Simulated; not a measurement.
# Fe2B (I4/mcm, No. 140)

All values below come from PBEsol (plane waves, PAW).

Numerical settings: plane-wave cutoff 500 eV, 12×12×12 k mesh, Fermi–Dirac smearing 0.05 eV, spin-polarised start, scalar-relativistic PAW data made under PBE.

Cell (relaxed at this level):

```yaml
crystal:
  lattice:
    - [-2.49159, 2.49159, 2.07793]
    - [2.49159, -2.49159, 2.07793]
    - [2.49159, 2.49159, -2.07793]
  atoms:
    - { symbol: Fe, position: [0.66540, 0.16540, 0.83079] }
    - { symbol: Fe, position: [0.33460, 0.83460, 0.16921] }
    - { symbol: Fe, position: [0.16540, 0.33460, 0.50000] }
    - { symbol: Fe, position: [0.83460, 0.66540, 0.50000] }
    - { symbol: B, position: [0.25000, 0.25000, 0.00000] }
    - { symbol: B, position: [0.75000, 0.75000, 0.00000] }
```

```
Property          Value
--------  -------------
band gap  zero (no gap)
```

Note: the magnetic order (ferromagnetic, about 1.64 μB on each Fe) was assumed, not searched for or taken from measurement; the volume lies 7 % below that of the published cell.
